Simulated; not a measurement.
A periodic model of amorphous silicon (Si₁₂₈): The frame is taken from the quench, at a set temperature of 300 K (mean kinetic temperature of the stretch 319 K), run with the CHGNet potential and a short-range wall. The volume is set by the preparation, not predicted. It is a model cell: composition and starting density were chosen by hand, and all elements were melted together. Levels lie close to the Fermi energy in this frame, and no moments were tried. The stretch lasted under a few ps.

```xyz
128
Lattice="13.8150 0.0000 0.0000 0.0000 13.8150 0.0000 0.0000 0.0000 13.8150" Properties=species:S:1:pos:R:3 pbc="T T T"
Si    10.3826     3.6945     0.1709
Si    12.1315    12.3180     1.6126
Si     0.9437     9.8301     0.2253
Si     4.5302     3.5766    12.1925
Si    12.9035     9.5268     3.7169
Si    10.2203     1.0500     6.2716
Si    12.7930     6.4114     0.8927
Si     4.9919     0.2829     4.6011
Si     7.1227     1.1546     3.9855
Si     3.4602     7.2573    12.0472
Si     0.6684     3.5951     2.5720
Si     6.4581     4.6126     8.2849
Si     4.8492     7.0474     5.2414
Si     4.4554    11.1948    12.4208
Si     8.8899     9.6971     6.9311
Si     2.6002     7.1514     5.8061
Si     9.5793     3.0368    10.2849
Si     8.5447     0.2069     2.4071
Si     0.3675     8.5343    12.1633
Si     0.9294     8.8355     6.3560
Si     7.7411    12.3315    12.4110
Si     1.8105     0.3154    11.6884
Si    12.4579     2.7693    13.0952
Si    13.6115     0.8557     4.7086
Si    11.1187    10.4096     2.5312
Si     4.9539    10.8526    10.1868
Si     8.8262    13.3359     9.2684
Si     9.3248     1.5705     0.5275
Si     7.9554     8.2515     3.7150
Si    11.1239     9.7157    12.8559
Si    10.7828    13.6281    13.5853
Si     1.7657     1.6674     9.7424
Si     7.7610     5.9027    12.1268
Si    10.1691     8.9196     1.0187
Si    11.1561     4.5405     3.9546
Si     2.0830     1.5074    13.6862
Si    13.0475    11.2601    13.4812
Si    12.3910     8.3753     5.7792
Si    12.9287     6.2274     6.6117
Si    11.4078     5.9064    10.9795
Si     5.2030    11.1622     7.4902
Si     9.1130    13.5035     4.7539
Si     4.2146     4.8088     8.9282
Si    13.5413     5.0304     4.4877
Si     2.3765     3.6728    12.9947
Si     4.1540     1.8103     1.3076
Si    10.2546     6.8707     9.2402
Si     7.6913    11.7081     1.9995
Si     2.4929     5.2079     7.2620
Si     8.6026     7.5000     5.7757
Si     4.4841     3.9835     2.3512
Si     6.6461     0.5629     8.9965
Si     9.0448    10.4553     3.5594
Si    13.5014     2.7751     9.0292
Si    13.2420     4.9045    10.1348
Si    13.7736    12.7275    11.7570
Si    13.4877     0.2071     2.3693
Si     6.1038     2.3785     7.4601
Si     3.6519    11.7254     2.0973
Si     0.1101     8.0647     1.9454
Si     8.2553     7.7446    10.4380
Si     7.1530    10.1198     8.5730
Si     3.1034     0.4413     8.2856
Si     0.0603    11.6945     9.5236
Si     3.8252     2.9279    10.1582
Si     5.7191     7.7881     3.2562
Si     9.5818    11.6169    13.6632
Si     7.9008     1.4809    10.7131
Si     4.7595    13.2767     9.7250
Si     8.1512    11.3992    10.2584
Si    12.1998     7.4790    12.6974
Si    12.2026    12.0779     7.6718
Si     4.0947    13.4789    11.9423
Si     7.5476     0.9380    12.9224
Si     1.5833    12.2523     7.8817
Si     5.7513    12.0963     5.4053
Si    13.5585     9.4608    10.0185
Si     9.3999     3.1977     6.7451
Si     3.5642     0.0861     2.8039
Si     5.2853     1.2421    13.0446
Si     7.6788     6.8438     0.3895
Si     6.1927     8.6338    10.0956
Si     0.3126     4.4173    12.3534
Si    11.2429     9.8334     7.2762
Si     3.0210    10.6143     7.2642
Si     0.7199     5.9689     8.5116
Si     9.7141     4.5189    12.0146
Si    11.2262     9.1001     9.5150
Si     1.5485    12.7264     2.6056
Si     0.0088     1.9787     1.0037
Si     1.1946     8.3192     8.5015
Si     3.9098     9.3785     3.3979
Si     4.3827     6.9661     9.8286
Si     3.4054     9.0394     9.0809
Si     3.0111     3.4864     5.8059
Si     2.4126    10.0838     5.0396
Si     8.8480     4.4479     8.5725
Si     0.5481    11.3852     4.3852
Si     1.0872     2.8591     4.6291
Si     5.4942     5.7475    11.8955
Si    11.8027     2.3031     5.1010
Si    11.5387     1.5346     9.8617
Si     6.6837     4.7476     4.6708
Si     3.1628    10.2424     0.3055
Si     1.3002     6.6342    13.0912
Si     4.4032     4.8543     4.5315
Si     5.5887     6.2529     1.4624
Si     2.4617     4.6754     1.4188
Si     2.2745     6.9269     1.6651
Si     9.2635     7.0655     2.1322
Si     2.9537     9.6601    11.3730
Si     7.4068     2.7505     5.6133
Si     8.1208    11.4499     5.5023
Si     4.0818     7.8828     0.5237
Si     5.5669    11.2901     3.1501
Si     9.4428     9.7386    11.2116
Si    10.5190     6.3546     5.4282
Si     6.6451     6.3318     6.5543
Si    10.8035     0.0135     8.1999
Si     4.0635     1.4846     6.4809
Si     1.3148     6.7071     3.8970
Si    12.8210     3.6911     6.9989
Si     7.9481     9.0072    13.3810
Si     6.4144    11.0074    13.7545
Si     0.0397    12.7256     6.0739
Si    10.8539     4.9802     7.2705
Si    12.2975     0.6569    11.9604
Si    10.9143     5.3313     1.8244
```

All values below come from PBE, scalar-relativistic without spin-orbit coupling (plane waves to 420 eV, PAW). Sampling: the zone centre alone; Fermi-Dirac width 0.05 eV; no spin polarisation. One k-point is coarse where levels lie close to the Fermi energy, as here: forces can move by some tenths of an eV/Å on a denser mesh.

What static pressure (without the ions' kinetic part) does the frame have on this sampling and cutoff?

0.70 GPa

List the forces that the calculation returns.


```json
[
 {"atom": "Si1", "Fx": "0.68", "Fy": "-0.79", "Fz": "0.70"},
 {"atom": "Si2", "Fx": "-0.93", "Fy": "0.70", "Fz": "-1.43"},
 {"atom": "Si3", "Fx": "-1.09", "Fy": "-0.90", "Fz": "0.53"},
 {"atom": "Si4", "Fx": "0.88", "Fy": "-0.29", "Fz": "0.87"},
 {"atom": "Si5", "Fx": "0.47", "Fy": "-0.15", "Fz": "-0.04"},
 {"atom": "Si6", "Fx": "-0.17", "Fy": "0.60", "Fz": "-0.40"},
 {"atom": "Si7", "Fx": "-0.56", "Fy": "-0.72", "Fz": "-0.64"},
 {"atom": "Si8", "Fx": "0.24", "Fy": "0.68", "Fz": "0.69"},
 {"atom": "Si9", "Fx": "0.14", "Fy": "-0.53", "Fz": "0.17"},
 {"atom": "Si10", "Fx": "0.20", "Fy": "0.22", "Fz": "0.20"},
 {"atom": "Si11", "Fx": "0.12", "Fy": "0.70", "Fz": "-1.62"},
 {"atom": "Si12", "Fx": "-0.02", "Fy": "0.52", "Fz": "-0.60"},
 {"atom": "Si13", "Fx": "-0.21", "Fy": "-0.20", "Fz": "0.44"},
 {"atom": "Si14", "Fx": "0.08", "Fy": "0.44", "Fz": "0.64"},
 {"atom": "Si15", "Fx": "-0.11", "Fy": "-0.25", "Fz": "-0.05"},
 {"atom": "Si16", "Fx": "-0.44", "Fy": "-0.11", "Fz": "0.47"},
 {"atom": "Si17", "Fx": "0.48", "Fy": "-0.93", "Fz": "-0.42"},
 {"atom": "Si18", "Fx": "-0.19", "Fy": "-0.15", "Fz": "0.31"},
 {"atom": "Si19", "Fx": "0.38", "Fy": "0.81", "Fz": "-0.72"},
 {"atom": "Si20", "Fx": "-0.17", "Fy": "-0.35", "Fz": "-0.85"},
 {"atom": "Si21", "Fx": "-0.14", "Fy": "0.56", "Fz": "-0.32"},
 {"atom": "Si22", "Fx": "0.43", "Fy": "-0.06", "Fz": "0.45"},
 {"atom": "Si23", "Fx": "0.37", "Fy": "0.32", "Fz": "0.53"},
 {"atom": "Si24", "Fx": "0.10", "Fy": "0.25", "Fz": "-0.56"},
 {"atom": "Si25", "Fx": "-0.02", "Fy": "0.38", "Fz": "0.20"},
 {"atom": "Si26", "Fx": "0.41", "Fy": "-0.67", "Fz": "-0.61"},
 {"atom": "Si27", "Fx": "-0.76", "Fy": "0.86", "Fz": "0.34"},
 {"atom": "Si28", "Fx": "0.17", "Fy": "-0.86", "Fz": "0.33"},
 {"atom": "Si29", "Fx": "0.90", "Fy": "0.67", "Fz": "-0.75"},
 {"atom": "Si30", "Fx": "0.80", "Fy": "0.35", "Fz": "0.22"},
 {"atom": "Si31", "Fx": "0.34", "Fy": "0.04", "Fz": "0.87"},
 {"atom": "Si32", "Fx": "0.19", "Fy": "1.01", "Fz": "0.00"},
 {"atom": "Si33", "Fx": "1.25", "Fy": "0.38", "Fz": "-0.99"},
 {"atom": "Si34", "Fx": "-0.68", "Fy": "0.23", "Fz": "-0.30"},
 {"atom": "Si35", "Fx": "0.94", "Fy": "-0.35", "Fz": "0.92"},
 {"atom": "Si36", "Fx": "-0.17", "Fy": "0.19", "Fz": "1.12"},
 {"atom": "Si37", "Fx": "-0.42", "Fy": "0.10", "Fz": "0.19"},
 {"atom": "Si38", "Fx": "-0.33", "Fy": "0.43", "Fz": "-0.68"},
 {"atom": "Si39", "Fx": "0.98", "Fy": "-0.86", "Fz": "0.56"},
 {"atom": "Si40", "Fx": "-0.99", "Fy": "0.58", "Fz": "1.17"},
 {"atom": "Si41", "Fx": "1.03", "Fy": "0.68", "Fz": "-0.01"},
 {"atom": "Si42", "Fx": "-0.75", "Fy": "0.29", "Fz": "-0.34"},
 {"atom": "Si43", "Fx": "-0.17", "Fy": "1.13", "Fz": "-0.41"},
 {"atom": "Si44", "Fx": "-0.12", "Fy": "-0.27", "Fz": "0.06"},
 {"atom": "Si45", "Fx": "0.15", "Fy": "0.33", "Fz": "0.52"},
 {"atom": "Si46", "Fx": "-0.38", "Fy": "-0.75", "Fz": "-0.90"},
 {"atom": "Si47", "Fx": "-0.59", "Fy": "0.08", "Fz": "-0.40"},
 {"atom": "Si48", "Fx": "0.39", "Fy": "0.26", "Fz": "-0.46"},
 {"atom": "Si49", "Fx": "0.61", "Fy": "0.00", "Fz": "0.09"},
 {"atom": "Si50", "Fx": "-1.34", "Fy": "1.06", "Fz": "1.39"},
 {"atom": "Si51", "Fx": "0.27", "Fy": "1.00", "Fz": "-0.72"},
 {"atom": "Si52", "Fx": "0.78", "Fy": "0.52", "Fz": "-0.56"},
 {"atom": "Si53", "Fx": "-1.63", "Fy": "-0.18", "Fz": "-0.15"},
 {"atom": "Si54", "Fx": "-0.64", "Fy": "-0.28", "Fz": "1.02"},
 {"atom": "Si55", "Fx": "1.60", "Fy": "-1.21", "Fz": "0.23"},
 {"atom": "Si56", "Fx": "0.39", "Fy": "-0.35", "Fz": "-0.72"},
 {"atom": "Si57", "Fx": "-0.15", "Fy": "-0.27", "Fz": "0.84"},
 {"atom": "Si58", "Fx": "-0.36", "Fy": "-0.67", "Fz": "0.32"},
 {"atom": "Si59", "Fx": "-1.21", "Fy": "-1.29", "Fz": "-1.57"},
 {"atom": "Si60", "Fx": "0.45", "Fy": "1.58", "Fz": "0.87"},
 {"atom": "Si61", "Fx": "0.93", "Fy": "-1.08", "Fz": "0.95"},
 {"atom": "Si62", "Fx": "-0.49", "Fy": "-0.57", "Fz": "-1.10"},
 {"atom": "Si63", "Fx": "-0.95", "Fy": "-1.71", "Fz": "0.44"},
 {"atom": "Si64", "Fx": "-1.00", "Fy": "0.55", "Fz": "0.21"},
 {"atom": "Si65", "Fx": "-0.86", "Fy": "-0.93", "Fz": "-0.82"},
 {"atom": "Si66", "Fx": "-0.11", "Fy": "0.11", "Fz": "-0.35"},
 {"atom": "Si67", "Fx": "-0.26", "Fy": "-0.05", "Fz": "0.05"},
 {"atom": "Si68", "Fx": "0.70", "Fy": "-0.40", "Fz": "-0.51"},
 {"atom": "Si69", "Fx": "-0.37", "Fy": "0.03", "Fz": "-0.79"},
 {"atom": "Si70", "Fx": "-0.37", "Fy": "0.74", "Fz": "0.45"},
 {"atom": "Si71", "Fx": "-0.63", "Fy": "-0.37", "Fz": "-0.26"},
 {"atom": "Si72", "Fx": "0.43", "Fy": "-0.98", "Fz": "0.25"},
 {"atom": "Si73", "Fx": "-0.82", "Fy": "-0.39", "Fz": "-0.32"},
 {"atom": "Si74", "Fx": "0.24", "Fy": "-0.90", "Fz": "-0.28"},
 {"atom": "Si75", "Fx": "0.68", "Fy": "1.83", "Fz": "-0.31"},
 {"atom": "Si76", "Fx": "0.99", "Fy": "-1.25", "Fz": "0.21"},
 {"atom": "Si77", "Fx": "-0.16", "Fy": "-0.79", "Fz": "0.11"},
 {"atom": "Si78", "Fx": "-0.58", "Fy": "-0.84", "Fz": "-0.74"},
 {"atom": "Si79", "Fx": "-0.01", "Fy": "1.28", "Fz": "0.33"},
 {"atom": "Si80", "Fx": "-0.16", "Fy": "1.97", "Fz": "1.33"},
 {"atom": "Si81", "Fx": "-0.51", "Fy": "-0.19", "Fz": "0.84"},
 {"atom": "Si82", "Fx": "-0.62", "Fy": "-0.23", "Fz": "-0.31"},
 {"atom": "Si83", "Fx": "-0.35", "Fy": "0.92", "Fz": "-0.69"},
 {"atom": "Si84", "Fx": "-0.21", "Fy": "0.91", "Fz": "0.45"},
 {"atom": "Si85", "Fx": "0.12", "Fy": "-0.68", "Fz": "-0.02"},
 {"atom": "Si86", "Fx": "-0.74", "Fy": "0.77", "Fz": "-0.15"},
 {"atom": "Si87", "Fx": "-0.32", "Fy": "0.65", "Fz": "-0.62"},
 {"atom": "Si88", "Fx": "0.24", "Fy": "-0.10", "Fz": "-0.29"},
 {"atom": "Si89", "Fx": "0.09", "Fy": "-0.59", "Fz": "0.62"},
 {"atom": "Si90", "Fx": "0.41", "Fy": "0.52", "Fz": "-0.27"},
 {"atom": "Si91", "Fx": "-0.07", "Fy": "-0.63", "Fz": "1.49"},
 {"atom": "Si92", "Fx": "0.34", "Fy": "0.16", "Fz": "-0.71"},
 {"atom": "Si93", "Fx": "0.63", "Fy": "0.18", "Fz": "0.35"},
 {"atom": "Si94", "Fx": "-0.37", "Fy": "0.19", "Fz": "-0.42"},
 {"atom": "Si95", "Fx": "-0.39", "Fy": "-0.53", "Fz": "-0.15"},
 {"atom": "Si96", "Fx": "0.00", "Fy": "0.32", "Fz": "0.67"},
 {"atom": "Si97", "Fx": "-0.60", "Fy": "0.21", "Fz": "1.17"},
 {"atom": "Si98", "Fx": "0.58", "Fy": "-1.17", "Fz": "-1.60"},
 {"atom": "Si99", "Fx": "0.07", "Fy": "-0.15", "Fz": "1.03"},
 {"atom": "Si100", "Fx": "-0.90", "Fy": "-0.47", "Fz": "-0.29"},
 {"atom": "Si101", "Fx": "0.16", "Fy": "0.98", "Fz": "0.55"},
 {"atom": "Si102", "Fx": "0.04", "Fy": "0.63", "Fz": "-0.13"},
 {"atom": "Si103", "Fx": "0.54", "Fy": "0.66", "Fz": "0.30"},
 {"atom": "Si104", "Fx": "1.04", "Fy": "-0.36", "Fz": "0.76"},
 {"atom": "Si105", "Fx": "0.07", "Fy": "-1.31", "Fz": "-0.01"},
 {"atom": "Si106", "Fx": "-0.20", "Fy": "-0.91", "Fz": "-0.24"},
 {"atom": "Si107", "Fx": "0.15", "Fy": "-0.37", "Fz": "-0.21"},
 {"atom": "Si108", "Fx": "-0.54", "Fy": "-1.05", "Fz": "-0.48"},
 {"atom": "Si109", "Fx": "-0.28", "Fy": "0.38", "Fz": "-0.06"},
 {"atom": "Si110", "Fx": "0.24", "Fy": "-0.51", "Fz": "-0.52"},
 {"atom": "Si111", "Fx": "-0.81", "Fy": "-0.54", "Fz": "0.06"},
 {"atom": "Si112", "Fx": "0.47", "Fy": "0.67", "Fz": "-0.71"},
 {"atom": "Si113", "Fx": "0.09", "Fy": "0.55", "Fz": "-0.38"},
 {"atom": "Si114", "Fx": "-0.12", "Fy": "0.54", "Fz": "-0.24"},
 {"atom": "Si115", "Fx": "0.94", "Fy": "-0.68", "Fz": "1.29"},
 {"atom": "Si116", "Fx": "0.39", "Fy": "-1.01", "Fz": "-0.41"},
 {"atom": "Si117", "Fx": "1.07", "Fy": "-0.31", "Fz": "-0.73"},
 {"atom": "Si118", "Fx": "0.55", "Fy": "-0.62", "Fz": "0.21"},
 {"atom": "Si119", "Fx": "0.20", "Fy": "0.04", "Fz": "0.61"},
 {"atom": "Si120", "Fx": "0.78", "Fy": "0.86", "Fz": "-0.35"},
 {"atom": "Si121", "Fx": "-0.08", "Fy": "-0.30", "Fz": "-0.42"},
 {"atom": "Si122", "Fx": "0.04", "Fy": "-0.66", "Fz": "-1.16"},
 {"atom": "Si123", "Fx": "0.06", "Fy": "1.27", "Fz": "0.30"},
 {"atom": "Si124", "Fx": "0.95", "Fy": "-0.92", "Fz": "0.28"},
 {"atom": "Si125", "Fx": "-0.37", "Fy": "0.67", "Fz": "1.56"},
 {"atom": "Si126", "Fx": "0.12", "Fy": "0.88", "Fz": "0.92"},
 {"atom": "Si127", "Fx": "-1.21", "Fy": "0.56", "Fz": "-0.37"},
 {"atom": "Si128", "Fx": "-0.36", "Fy": "-0.02", "Fz": "-0.37"}
]
```
(forces in eV/Å)
